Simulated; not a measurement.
Start from Si in the diamond structure (space group Fd-3m, No. 227; a = 5.470 Å).

(Cell as relaxed with PBE.)

Levels (PAW, earlier PAW set): PBE (420 eV, scalar-relativistic without spin-orbit coupling); r2SCAN (500 eV, spin-orbit coupling left out).

Each level relaxes its own structure.

```csv
base,PBE,r2SCAN
volume per atom,20.46 Å³,20.17 Å³
lattice parameter a,5.470 Å,5.444 Å
band gap,0.61 eV,0.78 eV
```

One thing is altered: Al takes the place of Si on all its sites, then cell and atoms are relaxed.

```json
[
 {"quantity": "lattice parameter a", "PBE": "6.047 Å", "r2SCAN": "(withheld)"},
 {"quantity": "band gap", "PBE": "zero", "r2SCAN": "(withheld)"}
]
```

Question: What does r2SCAN give?

Answer: 
- lattice parameter a, r2SCAN: 6.027 Å
- band gap, r2SCAN: zero

PBE's lattice parameter a lies 0.020 Å above r2SCAN's (0.3 %); the two agree on the band gap. Neither level is exact; r2SCAN is the comparison here, not a measurement.

Stability against distortions was not tested. As relaxed here, Al is a hypothetical phase, not in the database extracts checked.
